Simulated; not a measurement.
Defect: Br vacancy in CaBr2 (Pnnm), charge state +1. All values below come from PBE, PAW (plane waves to 420 eV).

48-site cell at the relaxed PBE lattice, the Γ point alone, smearing 0.01 eV, spin-restricted, no finite-size correction. Energies are static. The charge state is imposed; whether it is stable for some Fermi level was not computed. Forms of the defect that were not tried may lie lower.

One image of a converged migration path:

```xyz
47
Lattice="13.4146 0.0000 0.0000 0.0000 13.9236 0.0000 0.0000 0.0000 8.7804" Properties=species:S:1:pos:R:3 pbc="T T T"
Ca    -0.3577     0.1207    -0.0019
Ca     0.0666    -0.1618     4.3897
Ca     0.2181     6.7118    -0.0031
Ca    -0.0669     7.1166     4.3892
Ca     6.7476    -0.0174     0.0026
Ca     6.6334     0.0107     4.3944
Ca     6.6683     7.0047     0.0020
Ca     6.8234     7.0049     4.3944
Ca     3.4412     3.6134     2.3830
Ca     3.4355     3.6121     6.4057
Ca     3.3008    10.5010     2.1660
Ca     3.3010    10.5013     6.6170
Ca    10.1006     3.4135     2.2807
Ca    10.1268     3.4220     6.5209
Ca    10.0900    10.3829     2.1795
Ca    10.0897    10.3828     6.6039
Br     1.8090     2.3333     4.3917
Br     1.8655     9.1979     0.0012
Br     1.6944     9.4974     4.3908
Br     8.7442     2.2964     0.0022
Br     8.4491     2.3785     4.4054
Br     8.5277     9.2679     0.0023
Br     8.6621     9.2031     4.3916
Br     4.6125     4.6554     0.0026
Br     5.1029     4.6123     4.3966
Br     4.8620    11.6471     0.0016
Br     4.7179    11.7337     4.3914
Br    12.7929     3.7892    -0.0199
Br    11.6118     4.6819     4.3887
Br    11.5285    11.6403     0.0016
Br    11.6989    11.4096     4.3910
Br     5.1563     1.2525     2.1348
Br     5.1517     1.2506     6.6527
Br     5.2347     8.1852     2.2442
Br     5.2351     8.1866     6.5419
Br    11.7034     0.9928     2.3869
Br    11.6942     0.9792     6.3903
Br    11.8850     7.9566     2.0285
Br    11.8834     7.9549     6.7504
Br     1.7207     5.9289     2.3727
Br     1.7289     5.9392     6.4033
Br     1.5171    12.9697     2.0001
Br     1.5174    12.9689     6.7791
Br     8.2366     5.7265     2.1261
Br     8.2427     5.7296     6.6623
Br     8.1672    12.7102     2.2397
Br     8.1638    12.7046     6.5474
```
Cell charge +1.

Which atoms (counted from 1) feel the largest forces?


| atom | element | Fx | Fy | Fz (eV/Å) |
|---|---|---|---|---|
| 28 | Br | -0.40 | 0.16 | 0.00 |
| 14 | Ca | 0.07 | 0.03 | 0.05 |
| 13 | Ca | 0.06 | 0.03 | -0.05 |
| 1 | Ca | -0.03 | -0.06 | 0.00 |
| 9 | Ca | 0.05 | -0.01 | 0.03 |
| 10 | Ca | 0.05 | -0.01 | -0.03 |
| 21 | Br | 0.05 | 0.00 | 0.00 |
| 40 | Br | -0.02 | -0.04 | -0.03 |
